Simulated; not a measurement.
MgTe, response to strain

Consider MgTe in the zinc blende structure (space group F-43m, No. 216).

```xyz
2
Lattice="0.0000 3.2196 3.2196 3.2196 0.0000 3.2196 3.2196 3.2196 0.0000" Properties=species:S:1:pos:R:3 pbc="T T T"
Mg     0.0000     0.0000     0.0000
Te     1.6098     1.6098     1.6098
```

Cartesian axes are those of the cell as printed.

Strains are applied to the cell and any free atomic positions relax; under biaxial strain the out-of-plane vector relaxes too.

The values are results of an electronic-structure code, PBEsol, PAW, cutoff 420 eV, scalar-relativistic without spin-orbit coupling, not measurements.

Candidates:
(a) biaxial strain +1.25 %, plane normal [111], relaxed out of plane
(b) biaxial strain −2.08 %, plane normal [111], relaxed out of plane
(c) biaxial strain −0.83 %, plane normal [111], relaxed out of plane
(d) biaxial strain +1.67 %, plane normal [111], relaxed out of plane
(e) biaxial strain −0.42 %, plane normal [111], relaxed out of plane

Problem. Order them by out-of-plane strain, lowest first.

Solution. (d) biaxial strain +1.67 %, plane normal [111], relaxed out of plane (-1.45 %), (a) biaxial strain +1.25 %, plane normal [111], relaxed out of plane (-1.09 %), (e) biaxial strain −0.42 %, plane normal [111], relaxed out of plane (+0.35 %), (c) biaxial strain −0.83 %, plane normal [111], relaxed out of plane (+0.70 %), (b) biaxial strain −2.08 %, plane normal [111], relaxed out of plane (+1.79 %)

Stability against distortions was not tested.
